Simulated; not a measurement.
An input (PBEsol (PAW, without spin-orbit coupling), earlier PAW set):

Input:
```yaml
crystal:
  lattice:
    - [5.7973522583, 0.0000000001, -2.8280213789]
    - [-2.8986761292, 5.0206543303, 0]
    - [2.8986761291, 0, 5.6560427578]
  atoms:
    - { symbol: W, position: [0, 0, 0] }
    - { symbol: W, position: [0, 0.5, 0] }
    - { symbol: W, position: [0.4, 0, 0.2] }
    - { symbol: W, position: [0.2, 0, 0.6] }
    - { symbol: W, position: [0.4, 0.5, 0.2] }
    - { symbol: W, position: [0.2, 0.5, 0.6] }
    - { symbol: W, position: [0.8, 0, 0.4] }
    - { symbol: W, position: [0.6, 0, 0.8] }
    - { symbol: W, position: [0.8, 0.5, 0.4] }
    - { symbol: W, position: [0.6, 0.5, 0.8] }
    - { symbol: Pb, position: [0.1666666667, 0.1666666667, 0.3333333333] }
    - { symbol: C, position: [0.1666666667, 0.6666666667, 0.3333333333] }
    - { symbol: C, position: [0.5666666667, 0.1666666667, 0.5333333333] }
    - { symbol: C, position: [0.3666666667, 0.1666666667, 0.9333333333] }
    - { symbol: C, position: [0.5666666667, 0.6666666667, 0.5333333333] }
    - { symbol: C, position: [0.3666666667, 0.6666666667, 0.9333333333] }
    - { symbol: C, position: [0.9666666667, 0.1666666667, 0.7333333333] }
    - { symbol: C, position: [0.7666666667, 0.1666666667, 0.1333333333] }
    - { symbol: C, position: [0.9666666667, 0.6666666667, 0.7333333333] }
    - { symbol: C, position: [0.7666666667, 0.6666666667, 0.1333333333] }
basis: { ecutwfc: 420, ecutrho_ratio: 4, xc_grid: 2, fft_grid_basis: typed }
kpoints: { mp_grid: { grid: [6, 7, 6] } }
hamiltonian:
  xc: pbesol
  dispersion: none
  pseudopotentials: { paw: { folder: ./paw }, kind: paw }
scf: { occupations: { method: fermi_dirac, width: 0.05 }, convergence: { dr2_threshold: 0.000000002 } }
relax: { f_tol: 0.02, max_steps: 45 }
output: { forces: true, stress: true }
checkpoint: { write: state.ck, write_every: 1000 }
```

Problem. Which symmetry and how many k-points will the program report, and about how many plane waves at Γ?

Solution. Space group P1 (ITA 1) with 1 operations, k-points 128 of 252, and 4039 plane waves at Γ.

Problem. And the final pressure?

Solution. 42.21 GPa (compression positive).

The cell is small, so the values are those of an ordered compound at a high defect concentration; dilute-limit values will differ. The cell has no symmetry beyond the identity, so none constrained the atoms as they relaxed. The lattice was held at that of relaxed WC, so the large Pb atom on a C site leaves a high pressure. All final runs are without spin polarisation. The cell was made from WC (space group P-6m2, No. 187) by this change: Pb on a C site. The defect cell is not spin-polarised.
